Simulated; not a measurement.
BaPdS2 (space group Cmcm, No. 63; a cell from a computed database, its experimental status unchecked)

```xyz
8
Lattice="3.3472 -5.2932 0.0000 3.3472 5.2932 0.0000 0.0000 0.0000 5.5800" Properties=species:S:1:pos:R:3 pbc="T T T"
Ba     3.3472    -1.5949     4.1850
Ba     3.3472     1.5949     1.3950
Pd     0.0000     0.0000     2.7900
Pd     0.0000     0.0000     0.0000
S      1.5948     1.0136     4.1850
S      5.0995    -1.0136     1.3950
S      1.5948    -1.0136     1.3950
S      5.0995     1.0136     4.1850
```

Calculations: DFT with PBEsol, PAW potentials and a 420 eV plane-wave cutoff, scalar-relativistic without spin-orbit coupling. k-mesh 6×6×6 (Γ-centred); smearing 0.05 eV (Fermi–Dirac).

| Item | Value |
|---|---|
| Volume per atom | 24.72 Å³ |
| Density | 5.17 g/cm³ |
| Band gap | 0.18 eV, direct at Γ |
| Electron mass | 0.63 mₑ along a, 0.82 mₑ along b, 0.33 mₑ along c |
| Total energy | -3636.053 eV/atom (σ→0; compares only within this code and set-up) |

Masses are band curvatures over ±0.01 Å⁻¹ around the edge. Whether these cells are dynamically stable was not tested. The zero or small gap of BaPdS2 can change with the level of theory.
